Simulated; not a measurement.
## Defect calculation: Cu on the Ta site in epsilon TaN

The numbers are results of PBE, PAW (plane waves to 420 eV), not measurements. The supercell holds 72 host sites (2×2×3 repeats of a cell of 6 atoms), with a 4×4×4 Γ-centred k-point sampling for the final energies. The relaxation kept the symmetry of the starting site. Site at the start: the Ta(2) site. A cell of this size leaves errors of a few tenths of an eV.  Spin–orbit coupling is left out, which matters for these heavy elements, and no Hubbard U is applied to the open shells. Each state is the lowest found from its start.

```csv
charge,moment (μB),point group,largest move off a lattice site (Å),above the lowest spin state (eV)
0,0.0,C3h,0.07,0.00
0,not spin-polarised,C3h,0.07,0.00
```

Point groups are those of the whole cell at tolerances of 0.03 and 0.1 Å ("near" where only the looser one holds); none is given for unsettled states.

Starting moments that weren't kept: charge 0 began with 2 μB and ended with 0.0.

Flagged in the runs: a host that isn't quite at rest in this cell.

All states together cost roughly 2.5 core-hours.
